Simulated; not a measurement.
## What Au → H does to CuAu

The reference is CuAu (space group P4/mmm, No. 123; a = 2.804 Å, c = 3.615 Å).

One thing is altered: H takes the place of Au on all its sites; the structure is relaxed again.

Calculations: PBEsol, no spin-orbit coupling. Γ-centred 19×19×19 mesh, Fermi–Dirac width 0.05 eV, for the changed cell.

```tsv
quantity	base	changed	shift
volume per atom	14.21 Å³	7.38 Å³	-6.83 Å³
density	15.22 g/cm³	7.26 g/cm³	-7.96 g/cm³
shortest interatomic distance	2.683 Å	2.125 Å	-0.558 Å
band gap	zero	zero	–
```

Final structure:

```xyz
2
Lattice="2.4534 0.0000 0.0000 0.0000 2.4534 0.0000 0.0000 0.0000 2.4534" Properties=species:S:1:pos:R:3 pbc="T T T"
Cu     1.2267     1.2267     1.2267
H      0.0000     0.0000     0.0000
```

Cost of the whole job for the changed cell (relaxation, final SCF and bands): very roughly 80 core-seconds.

Stability against distortions was not tested. As relaxed here, CuH is a hypothetical phase, not in the database extracts checked. The final runs are not spin-polarised. CuH (to Pm-3m) changed shape or symmetry markedly on relaxing and may have left the parent's structure type.
